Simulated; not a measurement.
SnSiO3 (model structure, started from the tetragonal perovskite type, P4mm, No. 99, 5 atoms in the cell)

The numbers are results of dielectric-dependent PBEsol hybrid (plane waves, PAW), not measurements.

Numerical settings: plane-wave cutoff 460 eV, 6×6×6 k mesh, Fermi–Dirac smearing 0.01 eV, exact-exchange fraction 0.165 as found, scalar-relativistic PAW data made under PBE.

Cell (relaxed with PBEsol):

```cif
data_O3SiSn
_chemical_formula_sum 'Si1 Sn1 O3'
_space_group_name_H-M_alt 'P 1'
_space_group_IT_number 1
_cell_length_a 3.46606
_cell_length_b 3.46606
_cell_length_c 4.68919
_cell_angle_alpha 90.000
_cell_angle_beta 90.000
_cell_angle_gamma 90.000
loop_
_space_group_symop_operation_xyz
  'x, y, z'
loop_
_atom_site_label
_atom_site_type_symbol
_atom_site_fract_x
_atom_site_fract_y
_atom_site_fract_z
_atom_site_occupancy
Si1 Si 0.50000 0.50000 0.49033 1
Sn1 Sn 0.00000 0.00000 0.01495 1
O1 O 0.50000 0.50000 0.83812 1
O2 O 0.50000 0.00000 0.38130 1
O3 O 0.00000 0.50000 0.38130 1
```

```
Property                                                          Result
-------------------------------------------  ---------------------------
band gap                                     1.87 eV (on the SCF k mesh)
smallest direct gap on the k points sampled                      2.41 eV
Γ–Γ gap                                                          5.39 eV
```

Note: the relaxation could raise the start's symmetry but not lower it, so the cell can be a saddle point; cell and atoms aren't relaxed at this level (largest force component 0.35 eV/Å, pressure -3.3 GPa).

Spin–orbit coupling is not included.

Computed values are for the static lattice.

A model structure was made by putting elements into a prototype or built by hand; it is no filed structure, need not be a known phase, and can be a saddle point held by its symmetry.
